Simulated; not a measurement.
Start from BaF₂ in the fluorite structure (space group Fm-3m, No. 225; a = 6.246 Å). Axes: x, y, z lie along the cube axes.

The values are results of DFT with PBE, PAW potentials and a 420 eV plane-wave cutoff, no SOC, not measurements.

Free-standing slabs (3 atom(s) a layer) normal to [111] with 15 Å of vacuum; in-plane cell held at bulk.

One change was made to it. Results:

The gap character amounts to indirect, K–Γ (50 % along) → Γ; the shortest interatomic distance drops by 0.040 Å (2.705 Å → 2.665 Å).

Problem. Which of these changes matches the shifts?
(A) 5 layers
(B) 3 layers
(C) 2 layers
(D) 1 layer

Solution. B, 3 layers. For comparison, the gap character in the other runs: 5 layers gives indirect, K–Γ (37 % along) → Γ; 2 layers gives indirect, K–Γ (58 % along) → Γ; 1 layer gives direct at Γ.

No phonon test of stability was made. k-point labels follow each cell's own Brillouin zone.
